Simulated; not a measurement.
DFT, r2SCAN, plane waves, its soft PAW files of 3 December: Sr, long cell, atoms displaced (from the phase in space group 225, mp-76) (Sr7), 7 atoms. Basis and mesh were picked for this test and aren't claimed converged.

```json
{
 "cell": "4.29, 4.29, 30.03 Å; 60, 60, 60°",
 "distance_to_the_nearest_atom": "4.24 to 4.27 Å",
 "task": "single point",
 "k mesh": "6×6×1",
 "hamiltonian.xc": "r2scan",
 "kind_of_files": "paw",
 "scf.occupations.method": "gaussian",
 "scf.occupations.width": "0.2 eV",
 "output.forces": "true",
 "binding of workers (--pin)": "off",
 "k-point pools (--kpoint-pools)": "1",
 "memory maximum (--max-ram)": "8GiB",
 "accuracy": "medium (default)",
 "basis.precision": "auto (default)",
 "basis.xc_grid": "4 (default)",
 "scf.eigensolver.kind": "auto (default)",
 "scf.convergence.dr2_threshold": "3.90846e-07 (default)",
 "scf.lower_state_search": "light (default)",
 "k-points after symmetry": "20",
 "bands_at_the_start": "42",
 "electrons": "70",
 "plane waves at Γ": "9923",
 "cutoff (eV)": "500",
 "FFT grid": "32×32×225",
 "symmetry_operations": "1"
}
```

Settings of this run: scf.mixing.algorithm = anderson, scf.mixing.preconditioner = auto, scf.mixing.ndim = 1, scf.algorithm = auto; 4 threads.

| iteration | dr2 (eV) | Hψ |
|---|---|---|
| 1 | 2.71e-1 | 5795 |
| 2 | 1.57e-1 | 1514 |
| 3 | 8.29e-2 | 840 |
| 4 | 4.52e-2 | 840 |
| 5 | 2.51e-2 | 840 |
| 6 | 1.40e-2 | 840 |
| 7 | 7.78e-3 | 840 |
| 8 | 4.32e-3 | 840 |
| 9 | 2.40e-3 | 840 |
| 10 | 1.33e-3 | 840 |
| 11 | 7.33e-4 | 840 |
| 12 | 4.04e-4 | 840 |
| 13 | 2.23e-4 | 840 |
| 14 | 1.22e-4 | 840 |
| 15 | 6.73e-5 | 840 |
| 16 | 3.70e-5 | 840 |
| 17 | 2.03e-5 | 840 |
| 18 | 1.11e-5 | 840 |
| 19 | 6.08e-6 | 841 |
| 20 | 3.33e-6 | 840 |
| 21 | 1.82e-6 | 841 |
| 22 | 9.98e-7 | 849 |
| 23 | 5.46e-7 | 842 |
| 24 | 2.90e-7 | 2597 |

It converged after 24 SCF iterations.

Question: The cycle is slow. Which setting should be changed?

Answer: Several could match; the one computed here: scf.mixing.ndim = not set (8 SCF iterations) or scf.mixing.ndim = 4 (8 SCF iterations) or scf.mixing.ndim = 16 (8 SCF iterations), all else kept. In that run the program took: scf.eigensolver.kind band_cg, --slots 4. The first change moves the result by: energy under 0.001 meV/atom, forces (largest component) 0.050 meV/Å. Counts are of single runs.

Keys are those of the program.
